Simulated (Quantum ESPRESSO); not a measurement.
Output of a Quantum ESPRESSO run (abridged):

```
     Message from routine setup:
     using ibrav=0 with symmetry is DISCOURAGED, use correct ibrav instead
     G-vector sticks info
     --------------------
     sticks:   dense  smooth     PW     G-vecs:    dense   smooth      PW
     Sum        1039     511    151               125841    44451    7349

     bravais-lattice index     =            0
     lattice parameter (alat)  =       6.8394  a.u.
     unit-cell volume          =    1300.0370 (a.u.)^3
     number of atoms/cell      =            3
     number of atomic types    =            2
     number of electrons       =        28.00
     number of Kohn-Sham states=           18
     kinetic-energy cutoff     =      40.0000  Ry
     charge density cutoff     =     320.0000  Ry
     scf convergence threshold =      1.0E-10
     mixing beta               =       0.3000
     number of iterations used =            8  plain     mixing
     Exchange-correlation= SLA  PW   PBE  PBE
                           (   1   4   3   4   0   0   0)

     crystal axes: (cart. coord. in units of alat)
               a(1) = (   1.000000   0.000000   0.000000 )
               a(2) = (  -0.500000   0.866025   0.000000 )
               a(3) = (   0.000000   0.000000   4.692135 )

     reciprocal axes: (cart. coord. in units 2 pi/alat)
               b(1) = (  1.000000  0.577350 -0.000000 )
               b(2) = (  0.000000  1.154701  0.000000 )
               b(3) = (  0.000000 -0.000000  0.213123 )

     ./pt_pbe_v1.4.uspp.F.UPF
     Pseudo is Ultrasoft + core correction, Zval = 16.0
     Using radial grid of  985 points,  6 beta functions with:
     Q(r) pseudized with  8 coefficients,  rinner =    1.300   1.300   1.300
                                                       1.300   1.300

     ./Se_pbe_v1.uspp.F.UPF
     Pseudo is Ultrasoft + core correction, Zval =  6.0
     Using radial grid of  877 points,  6 beta functions with:
     Q(r) pseudized with  8 coefficients,  rinner =    1.300   1.300   1.300
                                                       1.300   1.300

     atomic species   valence    mass     pseudopotential
     Pt               16.00   195.08400     Pt( 1.00)
     Se                6.00    78.97100     Se( 1.00)

     12 Sym. Ops., with inversion, found

   Cartesian axes

     site n.     atom                  positions (alat units)
         1        Pt     tau(   1) = (   0.0000000   0.0000000   2.3460674  )
         2        Se     tau(   2) = (  -0.0000000   0.5773503   2.7580368  )
         3        Se     tau(   3) = (   0.5000000   0.2886751   1.9340980  )

     number of k points=    12  Gaussian smearing, width (Ry)=  0.0100
                       cart. coord. in units 2pi/alat
        k(    1) = (   0.0000000   0.0000000   0.0000000), wk =   0.0246914
        k(    2) = (   0.0000000   0.1283001   0.0000000), wk =   0.1481481
        k(    3) = (   0.0000000   0.2566001   0.0000000), wk =   0.1481481
   [... 9 lines left out ...]

     Dense  grid:   125841 G-vectors     FFT dimensions: (  40,  40, 192)

     Smooth grid:    44451 G-vectors     FFT dimensions: (  27,  27, 135)

     Initial potential from superposition of free atoms

     starting charge      27.4998, renormalised to      28.0000

     negative rho (up, down):  1.920E-01 0.000E+00

     Self-consistent Calculation

     iteration #  1     ecut=    40.00 Ry     beta= 0.30
     Davidson diagonalization with overlap
     ethr =  1.00E-02,  avg # of iterations =  4.7

     negative rho (up, down):  1.839E-01 0.000E+00

     total energy              =    -297.46607356 Ry
     estimated scf accuracy    <       1.95065555 Ry

     iteration #  2     ecut=    40.00 Ry     beta= 0.30
     Davidson diagonalization with overlap
     ethr =  6.97E-03,  avg # of iterations =  2.0

     negative rho (up, down):  1.840E-01 0.000E+00

     total energy              =    -297.89376056 Ry
     estimated scf accuracy    <       0.65068203 Ry

     iteration #  3     ecut=    40.00 Ry     beta= 0.30
     Davidson diagonalization with overlap
     ethr =  2.32E-03,  avg # of iterations =  2.0

     negative rho (up, down):  1.816E-01 0.000E+00

     total energy              =    -297.96613359 Ry
     estimated scf accuracy    <       0.02777812 Ry

   [... 8 blocks of this kind left out ...]

     iteration # 12     ecut=    40.00 Ry     beta= 0.30
     Davidson diagonalization with overlap
     ethr =  2.44E-12,  avg # of iterations =  5.1

     negative rho (up, down):  1.806E-01 0.000E+00

     total energy              =    -297.97008250 Ry
     estimated scf accuracy    <          2.0E-10 Ry

     iteration # 13     ecut=    40.00 Ry     beta= 0.30
     Davidson diagonalization with overlap
     ethr =  7.07E-13,  avg # of iterations =  2.9

     negative rho (up, down):  1.806E-01 0.000E+00

     End of self-consistent calculation

          k = 0.0000 0.0000 0.0000 (  5453 PWs)   bands (ev):

   -53.2759 -53.1612 -53.1612 -14.3418 -13.0921  -5.8104  -5.0283  -5.0283
    -3.2387  -3.2387  -2.2657  -1.6775  -0.2887  -0.2887   2.1185   2.1185
     3.6637   4.6301

          k = 0.0000 0.1283 0.0000 (  5498 PWs)   bands (ev):

   -53.2757 -53.1630 -53.1617 -14.2098 -13.0622  -5.6563  -5.1295  -4.9691
    -3.4386  -3.3085  -2.5069  -1.4610  -0.5763  -0.2931   1.3697   1.9562
     4.0779   4.8101

   [... 10 blocks of this kind left out ...]

     the Fermi energy is     0.1274 ev

!    total energy              =    -297.97008253 Ry
     estimated scf accuracy    <          7.3E-11 Ry
     smearing contrib. (-TS)   =      -0.00000008 Ry
     internal energy E=F+TS    =    -297.97008245 Ry

     The total energy is F=E-TS. E is the sum of the following terms:
     one-electron contribution =    -843.95615791 Ry
     hartree contribution      =     426.48765919 Ry
     xc contribution           =    -116.15085078 Ry
     ewald contribution        =     235.64926706 Ry

     convergence has been achieved in  13 iterations

     negative rho (up, down):  1.806E-01 0.000E+00

     Forces acting on atoms (cartesian axes, Ry/au):

     atom    1 type  1   force =    -0.00000000    0.00000000    0.00000000
     atom    2 type  2   force =    -0.00000000   -0.00000000   -0.04560590
     atom    3 type  2   force =    -0.00000000   -0.00000000    0.04560590

     Total force =     0.064496     Total SCF correction =     0.000022

     negative rho (up, down):  1.806E-01 0.000E+00
          total   stress  (Ry/bohr**3)                   (kbar)     P=      -11.07
  -0.00001076  -0.00000000   0.00000000           -1.58       -0.00        0.00
  -0.00000000  -0.00001076  -0.00000000           -0.00       -1.58       -0.00
   0.00000000  -0.00000000  -0.00020431            0.00       -0.00      -30.05

   JOB DONE.
```

Reconstruct the input of this run.

Other spellings and defaults could give the same log, and not every line can be read from it. The input that was run (DFT, PBE, plane waves, SSSP 1.1.2 efficiency (PBE) pseudopotentials):

```fortran
&control
    calculation = 'scf'
    prefix = 'PtSe2'
    outdir = './tmp/'
    pseudo_dir = './'
    tprnfor = .true.
    tstress = .true.
/
&system
    ibrav = 0
    nat = 3
    ntyp = 2
    ecutwfc = 40
    ecutrho = 320
    occupations = 'smearing'
    smearing = 'gauss'
    degauss = 0.0099958
/
&electrons
    conv_thr = 1e-10
    mixing_beta = 0.3
/
ATOMIC_SPECIES
Pt   195.0840  pt_pbe_v1.4.uspp.F.UPF
Se    78.9710  Se_pbe_v1.uspp.F.UPF
ATOMIC_POSITIONS crystal
Pt    0.0000000000    0.0000000000    0.5000000000
Se    0.3333333333    0.6666666667    0.5878000000
Se    0.6666666667    0.3333333333    0.4122000000
K_POINTS automatic
9 9 1  0 0 0
CELL_PARAMETERS angstrom
   3.6192562085     0.0000000000     0.0000000000
  -1.8096281043     3.1343678194     0.0000000000
   0.0000000000     0.0000000000    16.9820380000
```

The starting cell was generated: these elements placed on a structure prototype, without a prior relaxation; it need not be a known phase or ordering of this composition. Its lattice was rescaled in the plane by a random factor within 2.5 % of one. Forces in this geometry exceed 1 eV/Å.
